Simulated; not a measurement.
BeSO₄ (I-4, No. 82), treated with G0W0@PBEsol (unnamed code hard PAW, contour deformation, complete-basis limit).

Run with largest k mesh 6×6×6 (not extrapolated in the mesh).

Cell (measured lattice):

```cif
data_Be2O8S2
_chemical_formula_sum 'S2 Be2 O8'
_space_group_name_H-M_alt 'I-4'
_space_group_IT_number 82
_space_group_name_Hall 'I -4'
_cell_length_a 4.49000
_cell_length_b 4.49000
_cell_length_c 6.90000
_cell_angle_alpha 90.000
_cell_angle_beta 90.000
_cell_angle_gamma 90.000
loop_
_atom_site_label
_atom_site_type_symbol
_atom_site_symmetry_multiplicity
_atom_site_Wyckoff_symbol
_atom_site_fract_x
_atom_site_fract_y
_atom_site_fract_z
_atom_site_occupancy
S1 S 2 a 0.00000 0.00000 0.00000 1
Be1 Be 2 c 0.00000 0.50000 0.25000 1
O1 O 8 g 0.26600 0.37200 0.37000 1
```
(The calculation used a cell of 6 atoms; values per cell refer to that cell.)

Task: What does this level give for the band gap?

Result: 
- band gap = 10.45 eV (indirect)

Note: cell and atoms aren't relaxed at this level; the gap holds a correction of +0.41 eV to the complete basis.

Computed values are for the static lattice.

Cost on a shared machine: roughly 5 core-hours.
